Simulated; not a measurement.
Consider SnTe in the rock salt structure (space group Fm-3m, No. 225; a = 6.3697 Å). Axes: x, y, z lie along the cube axes.

Calculations: Kohn–Sham DFT with the r2SCAN functional, run with PAW and 500 eV plane waves, without spin-orbit coupling.

A first run, uniaxial strain ε_yy = −0.85 %, gives secant values C11 ≈ 130 GPa and C12 ≈ 2.7 GPa from its stress. A second run applies biaxial strain +1.55 %, plane normal [001], relaxed out of plane.

**Question.** What does linear elasticity predict for −ε⊥/ε∥ in the second run, and what does the run give?

**Answer.** Linear elasticity: 2 C12/C11 = 0.04. The run gives 0.05; any difference comes from nonlinear terms at these strains and numerical noise.

Whether these cells are dynamically stable was not tested.
